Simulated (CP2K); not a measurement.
# A self-consistent single point of BHBrN (Pnma, 48 atoms in the cell) with CP2K

Computed with CP2K 2026.2 with LDA (Pade form), GPW, DZVP-MOLOPT-SR-GTH basis, GTH-PADE potentials (GTH_POTENTIALS).

The input file:

```
&GLOBAL
  PROJECT scf
  RUN_TYPE ENERGY_FORCE
  PRINT_LEVEL MEDIUM
&END GLOBAL
&FORCE_EVAL
  METHOD Quickstep
  STRESS_TENSOR ANALYTICAL
  &DFT
    BASIS_SET_FILE_NAME BASIS_MOLOPT
    POTENTIAL_FILE_NAME GTH_POTENTIALS
    &QS
      METHOD GPW
      EPS_DEFAULT 1E-11
    &END QS
    &MGRID
      CUTOFF 450
      REL_CUTOFF 40
      NGRIDS 4
    &END MGRID
    &SCF
      SCF_GUESS ATOMIC
      EPS_SCF 1E-6
      MAX_SCF 100
      ADDED_MOS 30
      &DIAGONALIZATION
        ALGORITHM STANDARD
      &END DIAGONALIZATION
      &MIXING
        METHOD BROYDEN_MIXING
        ALPHA 0.3
        NBUFFER 12
        BETA 1
      &END MIXING
      &SMEAR ON
        METHOD GAUSSIAN
        SIGMA [eV] 0.05
      &END SMEAR
    &END SCF
    &KPOINTS
      SCHEME MONKHORST-PACK 1 1 4
      GAMMA_CENTERED T
    &END KPOINTS
    &XC
      &XC_FUNCTIONAL PADE
      &END XC_FUNCTIONAL
    &END XC
    &PRINT
      &MO
        EIGENVALUES T
        OCCUPATION_NUMBERS T
        NDIGITS 8
        FILENAME mo
        &EACH
          QS_SCF 0
        &END EACH
        ADD_LAST NUMERIC
      &END MO
      &MULLIKEN ON
      &END MULLIKEN
    &END PRINT
  &END DFT
  &SUBSYS
    &CELL
      ABC 13.78385300 13.51340300 3.96783000
      ALPHA_BETA_GAMMA 90.00000000 90.00000000 90.00000000
      PERIODIC XYZ
    &END CELL
    &COORD
      SCALED
      Br       0.82657000     0.25000000     0.79678000
      Br       0.67343000     0.75000000     0.29678000
      Br       0.32657000     0.25000000     0.70322000
      Br       0.17343000     0.75000000     0.20322000
      Br       0.13652000     0.45898000     0.16858000
      Br       0.36348000     0.54102000     0.66858000
      Br       0.63652000     0.04102000     0.33142000
      Br       0.86348000     0.95898000     0.83142000
      Br       0.86348000     0.54102000     0.83142000
      Br       0.63652000     0.45898000     0.33142000
      Br       0.36348000     0.95898000     0.66858000
      Br       0.13652000     0.04102000     0.16858000
      N        0.98820000     0.33820000     0.46750000
      N        0.51180000     0.66180000     0.96750000
      N        0.48820000     0.16180000     0.03250000
      N        0.01180000     0.83820000     0.53250000
      N        0.01180000     0.66180000     0.53250000
      N        0.48820000     0.33820000     0.03250000
      N        0.51180000     0.83820000     0.96750000
      N        0.98820000     0.16180000     0.46750000
      N        0.11880000     0.25000000     0.20880000
      N        0.38120000     0.75000000     0.70880000
      N        0.61880000     0.25000000     0.29120000
      N        0.88120000     0.75000000     0.79120000
      B        0.94500000     0.25000000     0.55020000
      B        0.55500000     0.75000000     0.05020000
      B        0.44500000     0.25000000     0.94980000
      B        0.05500000     0.75000000     0.44980000
      B        0.07530000     0.33930000     0.29380000
      B        0.42470000     0.66070000     0.79380000
      B        0.57530000     0.16070000     0.20620000
      B        0.92470000     0.83930000     0.70620000
      B        0.92470000     0.66070000     0.70620000
      B        0.57530000     0.33930000     0.20620000
      B        0.42470000     0.83930000     0.79380000
      B        0.07530000     0.16070000     0.29380000
      H        0.95300000     0.39000000     0.50900000
      H        0.54700000     0.61000000     0.00900000
      H        0.45300000     0.11000000     0.99100000
      H        0.04700000     0.89000000     0.49100000
      H        0.04700000     0.61000000     0.49100000
      H        0.45300000     0.39000000     0.99100000
      H        0.54700000     0.89000000     0.00900000
      H        0.95300000     0.11000000     0.50900000
      H        0.17400000     0.25000000     0.11700000
      H        0.32600000     0.75000000     0.61700000
      H        0.67400000     0.25000000     0.38300000
      H        0.82600000     0.75000000     0.88300000
    &END COORD
    &KIND Br
      BASIS_SET DZVP-MOLOPT-SR-GTH-q7
      POTENTIAL GTH-PADE-q7
    &END KIND
    &KIND N
      BASIS_SET DZVP-MOLOPT-SR-GTH-q5
      POTENTIAL GTH-PADE-q5
    &END KIND
    &KIND B
      BASIS_SET DZVP-MOLOPT-SR-GTH-q3
      POTENTIAL GTH-PADE-q3
    &END KIND
    &KIND H
      BASIS_SET DZVP-MOLOPT-SR-GTH-q1
      POTENTIAL GTH-PADE-q1
    &END KIND
  &END SUBSYS
  &PRINT
    &FORCES ON
    &END FORCES
    &STRESS_TENSOR ON
    &END STRESS_TENSOR
  &END PRINT
&END FORCE_EVAL
```

Output (repeated stretches shortened):

```
 GLOBAL| Method name                                                        CP2K
 GLOBAL| Project name                                                        scf
 GLOBAL| Run type                                                   ENERGY_FORCE

 CELL| Volume [angstrom^3]:                                           739.074840
 CELL| Vector a [angstrom]:      13.784     0.000     0.000   |a| =    13.783853
 CELL| Vector b [angstrom]:       0.000    13.513     0.000   |b| =    13.513403
 CELL| Vector c [angstrom]:       0.000     0.000     3.968   |c| =     3.967830
 CELL| Angle (b,c), alpha [degree]:                                    90.000000
 CELL| Angle (a,c), beta  [degree]:                                    90.000000
 CELL| Angle (a,b), gamma [degree]:                                    90.000000
 CELL| Numerically orthorhombic:                                             YES
 CELL| Periodicity                                                           XYZ

 DFT| Spin restricted Kohn-Sham (RKS) calculation                            RKS
 DFT| Multiplicity                                                             1
 DFT| Number of spin states                                                    1
 DFT| Charge                                                                   0
 DFT| XC density smoothing                                                  NONE
 DFT| XC derivatives                                                          PW

 QS| Method:                                                                 GPW
 QS| Density plane wave grid type                        NON-SPHERICAL FULLSPACE
 QS| Number of grid levels:                                                    4
 QS| Density cutoff [a.u.]:                                                225.0
 QS| Multi grid cutoff [a.u.]: 1) grid level                               225.0
   [... lines left out ...]
 BRILLOUIN| Wavefunction type                                            COMPLEX
 BRILLOUIN| List of Kpoints [2 Pi/Bohr]                                        3
 BRILLOUIN| Number           Weight            X              Y              Z
 BRILLOUIN|     1           0.50000        0.00000        0.00000       -0.25000
 BRILLOUIN|     2           0.25000        0.00000        0.00000        0.00000
 BRILLOUIN|     3           0.25000        0.00000        0.00000        0.50000
 *******************************************************************************

 Extrapolation method: initial_guess

 Re-scaling the density matrix to get the right number of electrons
                  # Electrons              Trace(P)               Scaling factor
                          192               192.000                        1.000

 Number of electrons:                                                        192
 Number of occupied orbitals:                                                 96
 Number of molecular orbitals:                                               126

 Number of orbital functions:                                                528
 Number of independent orbital functions:                                    528
 SCF WAVEFUNCTION OPTIMIZATION

  Step     Update method      Time    Convergence         Total energy    Change
     1 NoMix/Diag. 0.30E+00      -     1.15606589      -322.6435331049 -3.23E+02
     2 Broy./Diag. 0.30E+00      -     0.19628688      -302.9247112384  1.97E+01
     3 Broy./Diag. 0.30E+00      -     0.18011567      -314.6172175406 -1.17E+01
     4 Broy./Diag. 0.30E+00      -     0.08736557      -321.5541346364 -6.94E+00
     5 Broy./Diag. 0.30E+00      -     0.01911944      -322.3259068537 -7.72E-01
     6 Broy./Diag. 0.30E+00      -     0.00531348      -322.7605763976 -4.35E-01
     7 Broy./Diag. 0.30E+00      -     0.00099276      -322.9357560007 -1.75E-01
     8 Broy./Diag. 0.30E+00      -     0.00221690      -322.9794825418 -4.37E-02
     9 Broy./Diag. 0.30E+00      -     0.00027166      -322.9875527981 -8.07E-03
    10 Broy./Diag. 0.30E+00      -     0.00041180      -322.9958083616 -8.26E-03
    11 Broy./Diag. 0.30E+00      -     0.00012007      -322.9985097384 -2.70E-03
    12 Broy./Diag. 0.30E+00      -     0.00013690      -322.9963628700  2.15E-03
    13 Broy./Diag. 0.30E+00      -     0.00005607      -322.9946597494  1.70E-03
    14 Broy./Diag. 0.30E+00      -     0.00001668      -322.9942485006  4.11E-04
    15 Broy./Diag. 0.30E+00      -     0.00001271      -322.9943938074 -1.45E-04
    16 Broy./Diag. 0.30E+00      -     0.00000411      -322.9945640550 -1.70E-04
    17 Broy./Diag. 0.30E+00      -     0.00000160      -322.9946229345 -5.89E-05
    18 Broy./Diag. 0.30E+00      -     0.00000125      -322.9946117637  1.12E-05
    19 Broy./Diag. 0.30E+00      -     0.00000027      -322.9946024946  9.27E-06
  *** SCF run converged in    19 steps ***

  Electronic density on regular grids:       -192.0000000000        0.0000000000
  Core density on regular grids:              191.9999999974       -0.0000000026
  Total charge density on r-space grids:       -0.0000000026
  Total charge density g-space grids:          -0.0000000026

  Overlap energy of the core charge distribution:               0.00023006806022
  Self energy of the core charge distribution:               -711.52973182279152
  Core Hamiltonian energy:                                    196.39637270992785
  Hartree energy:                                             271.78286588892695
  Exchange-correlation energy:                                -79.64433933870936
  Smearing free energy correction:                              0.00000000000000
  Fermi energy:                                                 0.11397578028607

  Total energy:                                              -322.99460249458588
  Total energy (extrapolated to sigma->0):                   -322.99460249458588

                     Mulliken Population Analysis

 #  Atom  Element  Kind  Atomic population                           Net charge
       1     Br       1          7.228594                             -0.228594
       2     Br       1          7.228595                             -0.228595
       3     Br       1          7.228595                             -0.228595
       4     Br       1          7.228594                             -0.228594
       5     Br       1          7.214553                             -0.214553
       6     Br       1          7.214553                             -0.214553
       7     Br       1          7.214553                             -0.214553
       8     Br       1          7.214553                             -0.214553
       9     Br       1          7.214553                             -0.214553
      10     Br       1          7.214553                             -0.214553
      11     Br       1          7.214553                             -0.214553
      12     Br       1          7.214553                             -0.214553
   [... lines left out ...]
 FORCES|      2  1.26204686E-02 -3.09654752E-10  5.63136654E-03   1.38198595E-02
 FORCES|      3 -1.26204688E-02 -8.23613901E-11 -5.63136660E-03   1.38198597E-02
 FORCES|      4  1.26205171E-02  3.20273185E-10 -5.63138743E-03   1.38199123E-02
 FORCES|      5  6.01528442E-03  1.21646176E-02 -3.49149329E-03   1.40125691E-02
 FORCES|      6 -6.01531524E-03 -1.21646264E-02 -3.49150280E-03   1.40125923E-02
   [... 37 lines left out ...]
 FORCES|     44 -1.09102503E-01 -1.80017831E-01  4.00751786E-02   2.14279713E-01
 FORCES|     45  2.39722703E-01 -1.28780078E-10 -1.17847863E-01   2.67123741E-01
 FORCES|     46 -2.39722433E-01  1.13381682E-10 -1.17847402E-01   2.67123296E-01
 FORCES|     47  2.39722433E-01  1.32531061E-10  1.17847402E-01   2.67123296E-01
 FORCES|     48 -2.39722703E-01 -1.17251022E-10  1.17847863E-01   2.67123741E-01
 FORCES| Sum     1.90319982E-13 -5.96543928E-14 -6.22835117E-14
 FORCES| Total atomic force                                       2.08948745E-13

 STRESS| Analytical stress tensor [bar]
 STRESS|                        x                   y                   z
 STRESS|      x        1.75974213984E+05   3.08371067100E-05  -2.98031000128E-01
 STRESS|      y        3.08371067100E-05   1.91721108615E+05   2.73859030332E-04
 STRESS|      z       -2.98031000128E-01   2.73859030332E-04   3.74689156541E+04
 STRESS| 1/3 Trace                                             1.35054746084E+05
```

The run converged in 19 iterations.

The starting cell comes from a database of published, mostly measured structures (it also holds non-ambient and calculated ones), without a prior relaxation at this level. Its lattice was rescaled by a random factor within 2.5 % of one. Values carry the incompleteness of an atom-centred basis. The N–H bonds are too short, as is usual for hydrogen positions from X-ray diffraction. They carry the largest forces, up to about 13.7 eV/Å, and much of the pressure of about 14 GPa, which therefore doesn't tell how far the cell is from its equilibrium volume.

Cost on one core of a shared machine: roughly 90 s.
